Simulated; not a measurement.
# (Mg,Zn)O alloys, rock salt start, 32-atom cells

Cells and atoms relaxed. Order is of the mixed sites (0 random, negative unlike neighbours favoured); cells of high symmetry are ordered arrangements. Enthalpies are against end members in the rock salt type. ZnO need not be stable in the rock salt type, so that mixing against the stable forms can cost more.

Method: PBE (plane waves to 420 eV, PAW). No spin–orbit coupling; PBE gaps are too small against experiment.

| site fractions | space group | order in the first shell | volume (Å³/atom) | mixing enthalpy (meV a site of the first mixed sublattice) | PBE gap (eV) |
|---|---|---|---|---|---|
| (1) Mg 0.125, Zn 0.875 | Fmmm | -0.05 | 10.08 | -4 | 0.99 |
| (2) Mg 0.250, Zn 0.750 | P1 | -0.06 | (withheld) | -6 | 1.24 |
| (3) Mg 0.312, Zn 0.688 | C2/m | -0.07 | 9.99 | -7 | (withheld) |
| (4) Mg 0.375, Zn 0.625 | Ima2 | -0.07 | 9.96 | -8 | 1.51 |
| (5) Mg 0.500, Zn 0.500 | Cm | 0.00 | 9.89 | -8 | 2.30 |
| (6) Mg 0.500, Zn 0.500 | P4/mmm | -0.33 | 9.90 | -13 | 1.47 |
| (7) Mg 0.500, Zn 0.500 | P1 | -0.04 | 9.89 | -9 | 1.90 |
| (8) Mg 0.625, Zn 0.375 | C2 | -0.07 | 9.82 | -9 | 2.17 |
| (9) Mg 0.625, Zn 0.375 | P1 | -0.02 | 9.82 | -8 | 2.58 |
| (10) Mg 0.625, Zn 0.375 | Cmmm | -0.24 | 9.83 | -11 | 1.87 |
| (11) Mg 0.625, Zn 0.375 | C2 | -0.02 | 9.82 | -8 | 2.59 |
| (12) Mg 0.625, Zn 0.375 | C2 | -0.02 | 9.82 | -8 | 2.59 |
| (13) Mg 0.750, Zn 0.250 | Fmm2 | -0.06 | 9.76 | -7 | 2.90 |
| (14) Mg 0.875, Zn 0.125 | Fmmm | -0.05 | 9.69 | -4 | 3.72 |

Task: What belongs in the gaps?

Result: 
- (3) Mg 0.312, Zn 0.688, PBE gap (eV): 1.36
- (2) Mg 0.250, Zn 0.750, volume (Å³/atom): 10.02
